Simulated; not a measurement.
System: L1₀ (CuAu-type) CuAu. Method: r²SCAN (PAW).

Settings: plane-wave cutoff 600 eV, 24×24×18 k mesh (along the axes of the cell as run), Fermi–Dirac smearing of a width set by the program, no spin polarisation, scalar-relativistic PAW data made under PBE.

Computed at the level's own relaxed cell.

Hill averages of the elastic tensor: K = 157.4 GPa, G = 28.7 GPa. Volume 14.529 Å³/atom, mean atomic mass 130.256 u.

**Question.** Work out the density, the sound velocities of a polycrystal and the elastic Debye temperature at this level.

**Answer.** ρ = 1.66054 × 130.256/14.529 = 14.887 g/cm³. v_l = √[(K + 4G/3)/ρ] = 3.625 km/s and v_t = √(G/ρ) = 1.388 km/s. The mean follows from 3/v_m³ = 1/v_l³ + 2/v_t³: v_m = 1.574 km/s. Θ_D = (ħ/k_B) v_m (6π²/V)^(1/3) = 76.38 K Å s/km × 1.574 × 1.5974 Å⁻¹ = 192 K, counting all atoms of the cell.

The program is a quantum-chemistry and plane-wave code.
